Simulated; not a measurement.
Base system: KNbO3 (space group P4mm, No. 99; a = 3.993 Å, c = 4.223 Å).

(Cell as relaxed with PBE.)

Levels (PAW): PBE (420 eV, no spin-orbit coupling); r2SCAN (500 eV, no spin-orbit coupling).

Each level relaxes its own structure.

| base | PBE | r2SCAN |
|---|---|---|
| volume per atom | 13.46 Å³ | 12.98 Å³ |
| lattice parameter a | 3.993 Å | 3.975 Å |

One thing is altered: cell and atoms relaxed at a pressure of 1.8 GPa.

```csv
quantity,PBE,r2SCAN
shortest interatomic distance,1.847 Å,?
c/a ratio,1.039,?
```

Problem. What does r2SCAN give?

Solution. 
- shortest interatomic distance, r2SCAN: 1.854 Å
- c/a ratio, r2SCAN: 1.025

PBE's shortest interatomic distance lies 0.0062 Å below r2SCAN's (0.3 %); PBE's c/a ratio lies 0.0133 above r2SCAN's. Neither level is exact; r2SCAN is the comparison here, not a measurement.

Load acts through the strain it causes; cell and atoms are relaxed under it. Whether these cells are dynamically stable was not tested. This is not the structure that KNbO3 has at room temperature and ambient pressure.
